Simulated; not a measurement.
**fcc Al (1 1 1) on corundum (0 0 1) (film strained to the substrate, faces as cut)**

A periodic stack without vacuum, fcc Al (1 1 1) on corundum (0 0 1) (film strained to the substrate, faces as cut): substrate slab Al24O36, film Al24, surface cells [[-1, 1], [-1, -1]] and [[-3, 3], [-1, -1]], film strained by -2.9 and -2.9 %, faces Al/Al and Al/Al as cut (like faces can put a slab off its formula).

The start was prepared with a machine-learned potential, and the result is one local minimum, with the in-plane cell held and forces under 0.04 eV/Å; the film can end far from its bulk form.

Level of theory: PBE (plane waves to 420 eV, PAW). Spin–orbit coupling is left out; the runs are not spin-polarised; PBE gaps are too small against experiment. Its k-point mesh 3×6×1, Fermi–Dirac width 0.05 eV.

The interface area is 40.1 Å² and the period is 24.09 Å. The gaps between the outermost planes at the two interfaces comes out as 1.63 and 1.63 Å, the Al–Al contacts across the interfaces within 1.22 times the sum of covalent radii is 12, mean 2.80 Å and the Al–O contacts across the interfaces within 1.22 times the sum of covalent radii is 4, mean 2.00 Å.

```
CELL_PARAMETERS angstrom
      8.32290    -0.00607    -0.31865
     -0.00361     4.80516    -0.18568
      0.44014     1.04699    24.07204
ATOMIC_POSITIONS crystal
  Al 0.43582 0.39038 0.13018
  Al 0.93582 0.89038 0.13018
  Al 0.27905 0.89232 0.05762
  Al 0.77905 0.39232 0.05762
  Al 0.60647 0.89923 0.11727
  Al 0.10647 0.39923 0.11727
  Al 0.27718 0.88736 0.20545
  Al 0.77718 0.38736 0.20545
  O  0.09397 0.07750 0.07110
  O  0.59397 0.57750 0.07110
  O  0.44330 0.08348 0.08244
  O  0.94330 0.58348 0.08244
  O  0.45704 0.73206 0.16995
  O  0.95704 0.23206 0.16995
  O  0.76042 0.73379 0.16973
  O  0.26042 0.23379 0.16973
  O  0.60628 0.20489 0.17039
  O  0.10628 0.70489 0.17039
  O  0.77814 0.05377 0.08364
  O  0.27814 0.55377 0.08364
  Al 0.28253 0.88411 0.31690
  Al 0.78253 0.38411 0.31690
  Al 0.61115 0.88581 0.22630
  Al 0.11115 0.38581 0.22630
  Al 0.44874 0.38445 0.29589
  Al 0.94874 0.88445 0.29589
  Al 0.62012 0.88276 0.38649
  Al 0.12012 0.38276 0.38649
  O  0.43271 0.03787 0.26086
  O  0.93271 0.53787 0.26086
  O  0.28001 0.57917 0.26080
  O  0.78001 0.07917 0.26080
  O  0.29856 0.23069 0.35193
  O  0.79856 0.73069 0.35193
  O  0.60381 0.22859 0.35120
  O  0.10381 0.72859 0.35120
  O  0.45125 0.68939 0.35199
  O  0.95125 0.18939 0.35199
  O  0.12746 0.03998 0.26159
  O  0.62746 0.53998 0.26159
  Al 0.62479 0.86932 0.49552
  Al 0.12479 0.36932 0.49552
  Al 0.45408 0.38120 0.40735
  Al 0.95408 0.88120 0.40735
  Al 0.29545 0.87818 0.48261
  Al 0.79545 0.37818 0.48261
  Al 0.45220 0.37626 0.55517
  Al 0.95220 0.87626 0.55517
  O  0.77422 0.03650 0.44284
  O  0.27422 0.53650 0.44284
  O  0.62499 0.56366 0.44240
  O  0.12499 0.06366 0.44240
  O  0.13727 0.69101 0.54169
  O  0.63727 0.19101 0.54169
  O  0.45313 0.71477 0.52914
  O  0.95313 0.21477 0.52914
  O  0.28796 0.18509 0.53035
  O  0.78796 0.68509 0.53035
  O  0.47084 0.03477 0.44306
  O  0.97084 0.53477 0.44306
  Al 0.51930 0.65900 0.65684
  Al 0.18423 0.65646 0.62303
  Al 0.35025 0.15226 0.65715
  Al 0.85025 0.65226 0.65715
  Al 0.01930 0.15900 0.65684
  Al 0.68423 0.15646 0.62303
  Al 0.53194 0.30269 0.75091
  Al 0.19630 0.30245 0.75732
  Al 0.36053 0.79918 0.75768
  Al 0.86053 0.29918 0.75768
  Al 0.03194 0.80269 0.75091
  Al 0.69630 0.80245 0.75732
  Al 0.53468 0.96574 0.85548
  Al 0.19904 0.96553 0.86189
  Al 0.37045 0.46904 0.85511
  Al 0.87045 0.96904 0.85511
  Al 0.03468 0.46574 0.85548
  Al 0.69904 0.46553 0.86189
  Al 0.54689 0.61189 0.98978
  Al 0.21181 0.60935 0.95596
  Al 0.38085 0.11613 0.95564
  Al 0.88085 0.61613 0.95564
  Al 0.04689 0.11189 0.98978
  Al 0.71181 0.10935 0.95596
```
